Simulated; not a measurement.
Level of theory: PBE with D3(BJ) dispersion (plane waves to 420 eV, PAW).

Host crystal: wurtzite GaN, with a band gap (PBE, scalar-relativistic without spin-orbit coupling).

Electrostatic potential energy of an electron, averaged over planes parallel to the surface, in eV from the Fermi level, for O2 on the 1x1 (10-10) surface of wurtzite GaN (cut with top plane Ga + N), one in a 2x1 cell, started at the site 'top N':

```json
[
 {"z (Å)": "5.34", "V (eV)": "5.52"},
 {"z (Å)": "5.64", "V (eV)": "5.52"},
 {"z (Å)": "5.94", "V (eV)": "5.52"},
 {"z (Å)": "6.23", "V (eV)": "5.52"},
 {"z (Å)": "6.53", "V (eV)": "5.51"},
 {"z (Å)": "6.83", "V (eV)": "5.51"},
 {"z (Å)": "7.12", "V (eV)": "5.50"},
 {"z (Å)": "7.42", "V (eV)": "5.48"},
 {"z (Å)": "7.72", "V (eV)": "5.43"},
 {"z (Å)": "8.02", "V (eV)": "5.32"},
 {"z (Å)": "8.31", "V (eV)": "5.05"},
 {"z (Å)": "8.61", "V (eV)": "4.43"},
 {"z (Å)": "8.91", "V (eV)": "2.88"},
 {"z (Å)": "9.20", "V (eV)": "-1.20"},
 {"z (Å)": "9.50", "V (eV)": "-5.70"},
 {"z (Å)": "9.80", "V (eV)": "-8.35"},
 {"z (Å)": "10.09", "V (eV)": "-9.31"},
 {"z (Å)": "10.39", "V (eV)": "-9.30"},
 {"z (Å)": "10.69", "V (eV)": "-6.98"},
 {"z (Å)": "10.98", "V (eV)": "-2.63"},
 {"z (Å)": "11.28", "V (eV)": "0.77"},
 {"z (Å)": "11.58", "V (eV)": "1.04"},
 {"z (Å)": "11.88", "V (eV)": "-1.69"},
 {"z (Å)": "12.17", "V (eV)": "-5.32"},
 {"z (Å)": "12.47", "V (eV)": "-7.49"},
 {"z (Å)": "12.77", "V (eV)": "-8.08"},
 {"z (Å)": "13.06", "V (eV)": "-8.07"},
 {"z (Å)": "13.36", "V (eV)": "-7.03"},
 {"z (Å)": "13.66", "V (eV)": "-4.19"},
 {"z (Å)": "13.95", "V (eV)": "-0.65"},
 {"z (Å)": "14.25", "V (eV)": "0.86"},
 {"z (Å)": "14.55", "V (eV)": "-0.83"},
 {"z (Å)": "14.84", "V (eV)": "-4.35"},
 {"z (Å)": "15.14", "V (eV)": "-7.03"},
 {"z (Å)": "15.44", "V (eV)": "-8.06"},
 {"z (Å)": "15.73", "V (eV)": "-8.16"},
 {"z (Å)": "16.03", "V (eV)": "-7.35"},
 {"z (Å)": "16.33", "V (eV)": "-4.93"},
 {"z (Å)": "16.62", "V (eV)": "-1.39"},
 {"z (Å)": "16.92", "V (eV)": "0.87"},
 {"z (Å)": "17.22", "V (eV)": "0.13"},
 {"z (Å)": "17.52", "V (eV)": "-3.08"},
 {"z (Å)": "17.81", "V (eV)": "-6.43"},
 {"z (Å)": "18.11", "V (eV)": "-8.79"},
 {"z (Å)": "18.41", "V (eV)": "-9.56"},
 {"z (Å)": "18.70", "V (eV)": "-8.07"},
 {"z (Å)": "19.00", "V (eV)": "-4.64"},
 {"z (Å)": "19.30", "V (eV)": "-0.62"},
 {"z (Å)": "19.59", "V (eV)": "2.37"},
 {"z (Å)": "19.89", "V (eV)": "3.66"},
 {"z (Å)": "20.19", "V (eV)": "2.50"},
 {"z (Å)": "20.48", "V (eV)": "1.32"},
 {"z (Å)": "20.78", "V (eV)": "1.97"},
 {"z (Å)": "21.08", "V (eV)": "4.09"},
 {"z (Å)": "21.38", "V (eV)": "5.84"},
 {"z (Å)": "21.67", "V (eV)": "6.20"},
 {"z (Å)": "21.97", "V (eV)": "6.32"},
 {"z (Å)": "22.27", "V (eV)": "6.36"},
 {"z (Å)": "22.56", "V (eV)": "6.38"},
 {"z (Å)": "22.86", "V (eV)": "6.38"},
 {"z (Å)": "23.16", "V (eV)": "6.38"},
 {"z (Å)": "23.45", "V (eV)": "6.38"},
 {"z (Å)": "23.75", "V (eV)": "6.38"},
 {"z (Å)": "24.05", "V (eV)": "6.38"},
 {"z (Å)": "24.34", "V (eV)": "6.38"},
 {"z (Å)": "24.64", "V (eV)": "6.38"},
 {"z (Å)": "24.94", "V (eV)": "6.38"}
]
```

Set-up: 34 atoms, 9.3 Å thick at the start under the adsorbate (thin: gaps and levels are the slab's own); mesh 3x4x1; 0.01 eV smearing; dipole correction on; 16 atoms held, the rest relaxed; no symmetry held; spin-polarised from one start with parallel moments (other orders not tried), ending with about 2.0 μB a cell, a value that depends on the mesh; orders that need a larger cell were not tried, no spin-orbit, no U. The slab shows no gap over 0.04 eV on its mesh. At the end it is bonded to 2 Ga. In D3-corrected PBE it is, or lies within 0.03 eV of, the lowest of the starts that converged.

Q: The surface cell has an area of 33.75 Å². What dipole along the normal does the step between the two vacuum levels imply?

A: the top vacuum level lies 0.86 eV above the bottom one; p = −ε₀ A ΔV (ε₀ = 0.005526 e/(V·Å)) gives -0.16 e·Å a cell.
